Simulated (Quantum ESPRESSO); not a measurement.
Worked example: self-consistent single point of NaMgF3 (Pm-3m, 5 atoms in the cell) in Quantum ESPRESSO

Method: PBEsol, GBRV 1.5 ultrasoft (PBESOL) pseudopotentials (plane waves; Quantum ESPRESSO 7.5).

Input:

```fortran
&control
  calculation = 'scf'
  prefix = 'namgf3'
  outdir = './work'
  pseudo_dir = './'
  tprnfor = .true.
  tstress = .true.
/
&system
  ibrav = 0
  nat = 5
  ntyp = 3
  ecutwfc = 40
  ecutrho = 200
  occupations = 'fixed'
  nbnd = 22
/
&electrons
  conv_thr = 1.0d-8
/
ATOMIC_SPECIES
Na    22.9898  na_pbesol_v1.5.uspp.F.UPF
Mg    24.3050  mg_pbesol_v1.4.uspp.F.UPF
F     18.9984  f_pbesol_v1.4.uspp.F.UPF
ATOMIC_POSITIONS crystal
Na    0.0000000000    0.0000000000    0.0000000000
Mg    0.5000000000    0.5000000000    0.5000000000
F     0.5000000000    0.5000000000    0.0000000000
F     0.0000000000    0.5000000000    0.5000000000
F     0.5000000000    0.0000000000    0.5000000000
K_POINTS automatic
8 8 8  0 0 0
CELL_PARAMETERS angstrom
   4.0199800000     0.0000000000     0.0000000000
   0.0000000000     4.0199800000     0.0000000000
   0.0000000000     0.0000000000     4.0199800000
```

Log, with long lists cut:

```
     Message from routine setup:
     using ibrav=0 with symmetry is DISCOURAGED, use correct ibrav instead
     G-vector sticks info
     --------------------
     sticks:   dense  smooth     PW     G-vecs:    dense   smooth      PW
     Sum         925     741    225                20863    14939    2553

     bravais-lattice index     =            0
     lattice parameter (alat)  =       7.5967  a.u.
     unit-cell volume          =     438.3977 (a.u.)^3
     number of atoms/cell      =            5
     number of atomic types    =            3
     number of electrons       =        40.00
     number of Kohn-Sham states=           22
     kinetic-energy cutoff     =      40.0000  Ry
     charge density cutoff     =     200.0000  Ry
     scf convergence threshold =      1.0E-08
     mixing beta               =       0.7000
     number of iterations used =            8  plain     mixing
     Exchange-correlation= SLA  PW   PSX  PSC
                           (   1   4  10   8   0   0   0)

     crystal axes: (cart. coord. in units of alat)
               a(1) = (   1.000000   0.000000   0.000000 )
               a(2) = (   0.000000   1.000000   0.000000 )
               a(3) = (   0.000000   0.000000   1.000000 )

     reciprocal axes: (cart. coord. in units 2 pi/alat)
               b(1) = (  1.000000  0.000000  0.000000 )
               b(2) = (  0.000000  1.000000  0.000000 )
               b(3) = (  0.000000  0.000000  1.000000 )

     ./na_pbesol_v1.5.uspp.F.UPF
     Pseudo is Ultrasoft, Zval =  9.0
     Using radial grid of  819 points,  5 beta functions with:
     Q(r) pseudized with  8 coefficients,  rinner =    1.250   1.250   1.250
                                                       1.250   1.250

     ./mg_pbesol_v1.4.uspp.F.UPF
     Pseudo is Ultrasoft, Zval = 10.0
     Using radial grid of  821 points,  7 beta functions with:
     Q(r) pseudized with  8 coefficients,  rinner =    1.200   1.200   1.200
                                                       1.200   1.200

     ./f_pbesol_v1.4.uspp.F.UPF
     Pseudo is Ultrasoft, Zval =  7.0
     Using radial grid of  799 points,  4 beta functions with:
     Q(r) pseudized with  8 coefficients,  rinner =    0.950   0.950   0.950

     atomic species   valence    mass     pseudopotential
     Na                9.00    22.98980     Na( 1.00)
     Mg               10.00    24.30500     Mg( 1.00)
     F                 7.00    18.99840     F ( 1.00)

     48 Sym. Ops., with inversion, found

   Cartesian axes

     site n.     atom                  positions (alat units)
         1        Na     tau(   1) = (   0.0000000   0.0000000   0.0000000  )
         2        Mg     tau(   2) = (   0.5000000   0.5000000   0.5000000  )
         3        F      tau(   3) = (   0.5000000   0.5000000   0.0000000  )
         4        F      tau(   4) = (   0.0000000   0.5000000   0.5000000  )
         5        F      tau(   5) = (   0.5000000   0.0000000   0.5000000  )

     number of k points=    35
                       cart. coord. in units 2pi/alat
        k(    1) = (   0.0000000   0.0000000   0.0000000), wk =   0.0039062
        k(    2) = (   0.0000000   0.0000000   0.1250000), wk =   0.0234375
        k(    3) = (   0.0000000   0.0000000   0.2500000), wk =   0.0234375
   [... 32 lines left out ...]

     Dense  grid:    20863 G-vectors     FFT dimensions: (  36,  36,  36)

     Smooth grid:    14939 G-vectors     FFT dimensions: (  32,  32,  32)

     Initial potential from superposition of free atoms

     starting charge      39.6933, renormalised to      40.0000

     Self-consistent Calculation

     iteration #  1     ecut=    40.00 Ry     beta= 0.70
     Davidson diagonalization with overlap
     ethr =  1.00E-02,  avg # of iterations =  3.7

     total energy              =    -366.33039021 Ry
     estimated scf accuracy    <       0.41808863 Ry

     iteration #  2     ecut=    40.00 Ry     beta= 0.70
     Davidson diagonalization with overlap
     ethr =  1.05E-03,  avg # of iterations =  2.2

     total energy              =    -366.44404294 Ry
     estimated scf accuracy    <       0.35891911 Ry

     iteration #  3     ecut=    40.00 Ry     beta= 0.70
     Davidson diagonalization with overlap
     ethr =  8.97E-04,  avg # of iterations =  2.1

     total energy              =    -366.51122400 Ry
     estimated scf accuracy    <       0.00258951 Ry

   [... 2 blocks of this kind left out ...]

     iteration #  6     ecut=    40.00 Ry     beta= 0.70
     Davidson diagonalization with overlap
     ethr =  4.44E-08,  avg # of iterations =  2.0

     total energy              =    -366.51159770 Ry
     estimated scf accuracy    <       0.00000033 Ry

     iteration #  7     ecut=    40.00 Ry     beta= 0.70
     Davidson diagonalization with overlap
     ethr =  8.36E-10,  avg # of iterations =  2.0

     End of self-consistent calculation

          k = 0.0000 0.0000 0.0000 (  1863 PWs)   bands (ev):

   -69.6542 -47.3129 -36.6291 -36.6291 -36.6291 -19.3811 -19.3811 -19.3811
   -19.1625 -18.4833 -18.4833  -1.6730  -1.6730  -1.6730   0.2444   0.2444
     0.2444   0.4107   0.4107   0.4107   6.4425  13.3843

          k = 0.0000 0.0000 0.1250 (  1879 PWs)   bands (ev):

   -69.6542 -47.3129 -36.6300 -36.6290 -36.6290 -19.3997 -19.3809 -19.3809
   -19.1215 -18.4982 -18.4823  -1.6524  -1.6362  -1.6362   0.2129   0.2129
     0.2176   0.2558   0.3885   0.3885   6.6999  13.0834

   [... 33 blocks of this kind left out ...]

     highest occupied, lowest unoccupied level (ev):     0.8368    6.4425

!    total energy              =    -366.51159778 Ry
     estimated scf accuracy    <          9.5E-09 Ry

     The total energy is the sum of the following terms:
     one-electron contribution =    -244.96828753 Ry
     hartree contribution      =     135.42680734 Ry
     xc contribution           =     -58.62928861 Ry
     ewald contribution        =    -198.34082899 Ry

     convergence has been achieved in   7 iterations

     Forces acting on atoms (cartesian axes, Ry/au):

     atom    1 type  1   force =     0.00000000    0.00000000    0.00000000
   [... zero for the other atoms too ...]

     Total force =     0.000000     Total SCF correction =     0.000000

          total   stress  (Ry/bohr**3)                   (kbar)     P=      -55.63
  -0.00037819   0.00000000   0.00000000          -55.63        0.00        0.00
   0.00000000  -0.00037819   0.00000000            0.00      -55.63        0.00
   0.00000000   0.00000000  -0.00037819            0.00        0.00      -55.63

   JOB DONE.
```

The run converged in 7 iterations.

The starting cell comes from a database of computed structures (which also holds hypothetical and non-ambient phases and stackings), without a prior relaxation at this level. Its lattice was rescaled by a random factor within 2.5 % of one. With a pressure of about -6 GPa the cell is away from its equilibrium volume at this level.
